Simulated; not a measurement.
The starting structures come from a database of crystals and need not be the phases stable at ambient conditions.

**Evanescent states of CsHS (I4/m, not sure to be the ambient phase, 12 atoms a cell, 26.4 Å³ an atom) along the normal of (110)**

All values below come from r2SCAN (plane waves, PAW).

The gap is the functional's own. No spin-orbit coupling. Mid-gap values are interpolated on the energy grid.

Energies count from the valence-band top; κ is the least over a 4×4 mesh across the current.

```csv
E (eV),κ (1/Å),where
0.10,0.216,Γ
0.28,0.261,Γ
0.47,0.290,Γ
0.67,0.310,Γ
0.85,0.325,Γ
1.04,(withheld),Γ
1.24,(withheld),Γ
1.43,(withheld),Γ
1.61,(withheld),Γ
1.80,(withheld),Γ
2.00,(withheld),Γ
2.19,(withheld),Γ
2.38,(withheld),Γ
2.56,(withheld),Γ
2.75,(withheld),Γ
2.94,(withheld),Γ
3.13,0.273,Γ
3.33,0.248,Γ
3.52,0.210,Γ
3.71,0.150,Γ
3.90,0.010,Γ
```

Problem. What belongs in the gaps?

Solution. 
- 1.04, κ (1/Å): 0.334
- 1.24, κ (1/Å): 0.341
- 1.43, κ (1/Å): 0.344
- 1.61, κ (1/Å): 0.345
- 1.80, κ (1/Å): 0.343
- 2.00, κ (1/Å): 0.340
- 2.19, κ (1/Å): 0.335
- 2.38, κ (1/Å): 0.327
- 2.56, κ (1/Å): 0.317
- 2.75, κ (1/Å): 0.305
- 2.94, κ (1/Å): 0.291
